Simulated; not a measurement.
Cell of TiS2 on TaS2 (TaS2 trigonal-prismatic (1H); TiS2 octahedral (1T); facing S atop S, which symmetry holds and which is mostly a maximum against sliding; layers strained to one cell), with its geometry taken from a PBE+D3(BJ) run:

```
CELL_PARAMETERS angstrom
      3.31285     0.00000     0.00000
     -1.65642     2.86901     0.00000
      0.00000     0.00000    27.10000
ATOMIC_POSITIONS crystal
  S  0.66667 0.33333 0.32909
  Ta 0.33333 0.66667 0.38708
  S  0.66667 0.33333 0.44454
  S  0.66667 0.33333 0.56485
  Ti 0.33333 0.66667 0.61802
  S  0.00000 0.00000 0.67191
```

These are r2SCAN (plane waves to 500 eV, PAW) values and carry that method's errors. Spin–orbit coupling is left out; the runs are not spin-polarised. Its k-point mesh 15×15×1, Fermi–Dirac width 0.05 eV. A dipole correction is on.

Task: Give the plane-averaged electrostatic potential energy of an electron along the normal (the smooth PAW potential), about its mean over the cell, from 5 Å under the lowest atom to 5 Å over the highest.

Result: (z (Å), V (eV)): (3.930, 4.57); (4.065, 4.57); (4.200, 4.57); (4.472, 4.57); (4.607, 4.57); (4.743, 4.57); (4.878, 4.57); (5.014, 4.57); (5.285, 4.57); (5.420, 4.57); (5.556, 4.57); (5.691, 4.56); (5.827, 4.56); (6.098, 4.56); (6.233, 4.56); (6.369, 4.55); (6.504, 4.55); (6.640, 4.54); (6.775, 4.52); (7.046, 4.45); (7.182, 4.39); (7.317, 4.29); (7.453, 4.14); (7.588, 3.89); (7.859, 2.93); (7.995, 2.03); (8.130, 0.56); (8.266, -1.54); (8.401, -3.85); (8.672, -7.04); (8.808, -7.79); (8.943, -8.22); (9.079, -8.44); (9.214, -8.43); (9.485, -7.64); (9.620, -7.53); (9.756, -8.26); (9.892, -9.97); (10.027, -12.30); (10.298, -16.71); (10.434, -17.78); (10.569, -17.69); (10.705, -16.46); (10.840, -14.39); (11.111, -9.78); (11.247, -8.30); (11.382, -7.80); (11.518, -8.02); (11.653, -8.43); (11.789, -8.63); (12.060, -8.26); (12.195, -7.75); (12.331, -6.89); (12.466, -5.46); (12.602, -3.40); (12.873, 0.83); (13.008, 2.10); (13.144, 2.87); (13.279, 3.36); (13.415, 3.65); (13.686, 3.83); (13.821, 3.77); (13.957, 3.60); (14.092, 3.28); (14.228, 2.76); (14.499, 0.60); (14.634, -1.39); (14.770, -3.68); (14.905, -5.66); (15.041, -7.01); (15.312, -8.33); (15.447, -8.62); (15.583, -8.69); (15.718, -8.43); (15.854, -8.00); (15.989, -7.81); (16.260, -9.12); (16.396, -10.20); (16.531, -11.09); (16.667, -11.60); (16.802, -11.64); (17.073, -10.32); (17.209, -9.20); (17.344, -8.10); (17.480, -7.49); (17.615, -7.54); (17.886, -8.43); (18.021, -8.50); (18.157, -8.31); (18.293, -7.91); (18.428, -7.23); (18.699, -4.31); (18.835, -2.05); (18.970, 0.13); (19.106, 1.71); (19.241, 2.70); (19.512, 3.73); (19.648, 3.99); (19.783, 4.16); (19.919, 4.26); (20.054, 4.33); (20.325, 4.40); (20.460, 4.42); (20.596, 4.43); (20.732, 4.44); (20.867, 4.44); (21.003, 4.45); (21.274, 4.45); (21.409, 4.45); (21.545, 4.45); (21.680, 4.45); (21.816, 4.45); (22.087, 4.45); (22.222, 4.45); (22.358, 4.45); (22.493, 4.45); (22.629, 4.45); (22.900, 4.45); (23.035, 4.45); (23.171, 4.45)
